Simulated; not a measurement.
# Step by step: energy change on adding Cu to slab B from Cu (fcc)

This concerns the energy change on adding Cu to slab B from Cu (fcc). Reaction: cell B + Cu (fcc) → cell A. Negative: the products are lower in energy.

A: a slab of TaN (rock salt, Fm-3m) cut along (111), 37 atoms, hexagonal cell of 9.37 Å (76.0 Å²), symmetry P3m1 within 0.02 Å, 4.5 Å thick under 16 Å of vacuum, in-plane vectors held at the crystal's; planes from bottom to top: Ta9 | N9 | Ta9 | N9 | Cu; added, foreign or displaced atoms, above the top plane: Cu bound to 3 N at 2.02 Å; partly filled levels (a metallic host or states in the gap) with PBE; against B it holds Cu more, on a cell with nine atoms a plane. Spin state of A with PBE: no moments.

B: a slab of TaN (rock salt, Fm-3m) cut along (111), 36 atoms, hexagonal cell of 9.37 Å (76.0 Å²), symmetry P3m1 within 0.02 Å, 3.5 Å thick under 16 Å of vacuum, in-plane vectors held at the crystal's; planes from bottom to top: (Ta9 | N9) × 2, its two faces unlike (dipole correction applied); all atoms within 0.5 Å of the crystal's sites, so no reconstruction; partly filled levels (a metallic host or states in the gap) with PBE; spin state with PBE: run without spin.

The program with PAW potentials; structures come from PBE relaxations, nuclei static, no net charge. The program runs with its PAW set soft_1. Other levels take these structures. The lattices are those relaxed with PBE, so at other levels the solids can be strained. Larger cells are relaxed from a start prepared with the learned potential CHGNet, on a coarser mesh till forces fall under 0.03 eV/Å, which some starts already meet. A dispersion term (D3(BJ), or D4 for r2SCAN) was computed beside these levels and is taken off wherever the name lacks it. Space groups of crystals are read within 0.01 Å. Spin-orbit coupling is left out. The d electrons get no Hubbard U. Cell A has symmetry P3m1 within 0.02 Å and got no random move, so less symmetric positions, which may lie lower, weren't tried.

Total energies of the cells in eV, at zero smearing width. They compare only within one column; the weights balance every element.

```
cell                      atoms  weight         r2SCAN
------------------------  -----  ------  -------------
A: TaN(111) slab with Cu     37      +1  -192589.42762
B: TaN(111) slab             36      −1  -185959.25695
Cu (fcc)                      1      −1    -6631.24374
```

r2SCAN: (-192589.42762) − (-185959.25695) − (-6631.24374) = 1.073 eV.

What follows from the r2SCAN value: Per mole of the reaction as written, 1.073 eV × 96.485 = 103.5 kJ.
